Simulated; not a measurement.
Start of a relaxation of rock salt BaO, (110) cell:

```
CELL_PARAMETERS angstrom
      3.96687     0.00000     0.00000
      0.00000     5.61000     0.00000
      0.00000     0.00000     3.96687
ATOMIC_POSITIONS crystal
  Ba 0.00000 0.00000 0.00000
  O  0.00000 0.50000 0.00000
  Ba 0.50000 0.50000 0.50000
  O  0.50000 0.00000 0.50000
```

These are PBE (plane waves to 420 eV, PAW) values and carry that method's errors. Spin–orbit coupling is left out. Its k-point mesh 8×6×8, Fermi–Dirac width 0.01 eV.

Held fixed: nothing of the cell; free forces relaxed under 0.01 eV/Å.

Task: What does it relax into, and how much energy is released?

Result: The energy falls by 0.007 eV, and the end has space group Fm-3m, which the start had and the run cannot lower.

```
CELL_PARAMETERS angstrom
      3.94120     0.00000     0.00000
      0.00000     5.57372     0.00000
      0.00000     0.00000     3.94120
ATOMIC_POSITIONS crystal
  Ba 0.00000 0.00000 0.00000
  O  0.00000 0.50000 0.00000
  Ba 0.50000 0.50000 0.50000
  O  0.50000 0.00000 0.50000
```
